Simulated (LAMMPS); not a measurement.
Segregation of Ni to boundaries in Al (fcc) at 0 K. A negative energy means that Ni prefers the boundary site to the bulk; sites that bind only weakly are not counted as binding sites.

Method: classical force field (static), pair style eam/alloy, file NiAlH_jea.eam.alloy (LAMMPS).

```csv
boundary,strongest binding,binding sites,boundary energy
Σ11 symmetric tilt [1-10] (332),-0.08 eV,3 %,0.205 J/m²
Σ17 symmetric tilt [001] (410),-0.14 eV,13 %,0.256 J/m²
Σ17 symmetric tilt [1-10] (223),-0.06 eV,13 %,0.207 J/m²
Σ21 symmetric tilt [111] (4-51),-0.06 eV,7 %,0.218 J/m²
Σ27 symmetric tilt [1-10] (552),-0.06 eV,10 %,0.226 J/m²
Σ3 symmetric tilt [1-10] (112),-0.03 eV,0 %,0.158 J/m²
Σ37 symmetric tilt [001] (610),-0.11 eV,10 %,0.236 J/m²
Σ39 symmetric tilt [111] (5-72),-0.07 eV,13 %,0.228 J/m²
symmetric tilt [11-2] (5-12),-0.08 eV,7 %,0.158 J/m²
Σ51 symmetric tilt [1-10] (772),-0.08 eV,7 %,0.214 J/m²
symmetric tilt [11-2] (4-21),-0.03 eV,0 %,0.195 J/m²
Σ89 symmetric tilt [001] (850),-0.14 eV,7 %,0.247 J/m²
```

Caution: the potential EAM-type NiAlH_jea.eam.alloy is made for Ni, Ni3Al and hydrogen in them.
